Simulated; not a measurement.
The parent structure is SrO in the rock salt structure (space group Fm-3m, No. 225; a = 5.122 Å). Axes: x, y, z lie along the cube axes.

Computed with an electronic-structure code, PBEsol, PAW, cutoff 420 eV, no spin-orbit coupling.

For the base:

| Property | Result |
|---|---|
| Pressure | 0.00 GPa |
| Valence-band top at Γ | 0.00, 0.00, 0.00 eV |

Modification: biaxial strain +1.00 %, plane normal [001], relaxed out of plane (Cartesian); in-plane vectors clamped, the third vector and the atoms free.

Task: What happens to the pressure?

Result: The pressure (mean of the normal stresses, compression positive) goes from zero to -1.29 GPa.

Task: How does this affect the out-of-plane strain?

Result: The out-of-plane strain comes out as -0.52 %.

Task: What does the calculation give for the valence-band top at Γ after the change?

Result: The valence-band top at Γ (three highest levels, from the VBM) changes from 0.00, 0.00, 0.00 eV to 0.00, -0.06, -0.06 eV.

The levels and masses belong to the bands next to the band gap. No phonon test of stability was made.
